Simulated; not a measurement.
Take AlHO2 (space group Pmn2_1, No. 31; a = 2.841 Å, b = 4.197 Å, c = 4.709 Å) as the base.

Level of theory: PBEsol (plane waves to 420 eV, PAW, scalar-relativistic without spin-orbit coupling).

For the base:

* **Volume per atom**: 7.02 Å³

Now apply this change: B takes the place of Al on all its sites, then cell and atoms are relaxed.

Tabulated Pauling electronegativity and covalent radius: Al 1.61, 1.21 Å; B 2.04, 0.84 Å.

Problem. Predict the new volume per atom.

Solution. The volume per atom decreases by 0.57 Å³, from 7.02 Å³ to 6.45 Å³.

Whether these cells are dynamically stable was not tested. As relaxed here, BHO2 is a hypothetical phase, not in the database extracts checked. BHO2 changed shape or symmetry markedly on relaxing and may have left the parent's structure type.

The program is a code for electronic structure.
